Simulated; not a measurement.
Defect: C vacancy in 4H silicon carbide, charge state +2. Calculation: PBE, PAW (plane waves to 420 eV).

72-site cell at the relaxed PBE lattice, the Γ point alone, smearing 0.01 eV, spin-restricted, no finite-size correction. Static, classical nuclei. The charge state is imposed; whether it is stable for some Fermi level was not computed. Forms of the defect that were not tried may lie lower. The start lies 0.056 eV above the lowest site run (PBE).

Barriers: single points on a 2×2×2 k-point mesh shifted by half a step along c at the bands' geometries (they differ from the bands' own by up to 0.49 eV, and are uncertain by about as much).

The step: one C atom jumps into the vacancy from a nearby C site; the atom moves 3.08 Å along (-1.00, 0.00, 0.00) of the unit cell; the moving atom starts with neighbours Si at 1.86, Si at 1.90, 2 Si at 1.92 Å and ends with Si at 1.86, Si at 1.90, 2 Si at 1.92 Å.

### Question
Predict the migration barrier of this step from PBE, PAW.

### Answer
4.99 eV, the same both ways. At the saddle the moving atom has neighbours Si at 1.78, 2 Si at 2.16, 2 Si at 2.30 Å. The program found a first-order saddle point.
